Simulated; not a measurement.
A computed series for IrGe4: response to strain

The reference is IrGe₄ (space group P3_121, No. 152; a = 6.1994 Å, c = 7.7907 Å; a cell from a computed database, its experimental status unchecked). Axes: x lies along a and z along c of the hexagonal cell.

Strains are applied to the cell and any free atomic positions relax.

Computed with PBEsol/PAW, spin-orbit coupling left out.

Notes on the quantities. pressure: mean of the normal stresses, compression positive.

| variant | pressure | largest internal atomic displacement | space group | shortest interatomic distance |
|---|---|---|---|---|
| base | 0.0 GPa | – | P3_121 (No. 152) | 2.519 Å |
| isotropic strain +1.39 % | -4.6 GPa | 0.028 Å | P3_121 (No. 152) | 2.549 Å |
| isotropic strain +2.04 % | -6.4 GPa | 0.043 Å | P3_121 (No. 152) | 2.562 Å |
| uniaxial strain ε_yy = +2.46 % | -2.8 GPa | 0.027 Å | C2 (No. 5) | 2.526 Å |
| uniaxial strain ε_zz = +2.79 % | -3.3 GPa | 0.017 Å | P3_121 (No. 152) | 2.541 Å |

Whether these cells are dynamically stable was not tested. All final runs are without spin polarisation. An odd electron count without spin: IrGe4.
